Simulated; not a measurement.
## Si on the Al site (broken-bond start) (wurtzite AlN host)

Computed with PBE, PAW (plane waves to 420 eV). A 3×2×2 supercell of 96 sites was used; the energies come from a 2×2×2 shifted sampling of its zone. Sites at the start: the Al site; started 0.95 Å off site, one bond broken, along c. Energies of charged states are corrected for periodic images (point charge plus alignment at distant sites). Dielectric constants: PBE linear response of the host. Host gap at this level: 4.03 eV. A cell of this size leaves errors of a few tenths of an eV. The semilocal functional narrows the gap, so deep levels can fall outside it. Spin–orbit coupling is left out. Each state is the lowest found from its start.

Formation energies E_f are given with the Fermi level at the valence-band maximum. Chemical conditions: N-rich (Δμ(Al) = -2.74 eV, Δμ(Si) = -2.47 eV, bounded by beta Si3N4; only phases computed here count, gases as isolated molecules at 0 K). Reference phases: Al: fcc Al, Si: silicon.

```json
[
 {"charge": "+1", "moment (μB)": "not spin-polarised", "largest move off a lattice site (Å)": "0.12", "image correction with alignment (eV)": "0.24", "E_f, N-rich (eV)": "-1.55"},
 {"charge": "0*", "moment (μB)": "fractional", "largest move off a lattice site (Å)": "0.12", "image correction with alignment (eV)": "–", "E_f, N-rich (eV)": "–"},
 {"charge": "−1*", "moment (μB)": "not spin-polarised", "largest move off a lattice site (Å)": "0.34", "image correction with alignment (eV)": "–", "E_f, N-rich (eV)": "–"}
]
```

* At charge 0 the extra electron occupies the conduction band, as for a shallow donor. At charge −1 the highest electrons also lie above the conduction-band edge at this level, but the atoms stay strongly distorted around Si (one Si–N bond stretched to 2.01 Å, two Al atoms drawn in to 2.63 Å), so charge may be partly bound there. This cell gives neither state a level in the gap.

No other site or start that was run ended lower by more than 0.1 eV.

Flagged in the runs: a host whose relaxation on this sampling wasn't shown to rest.
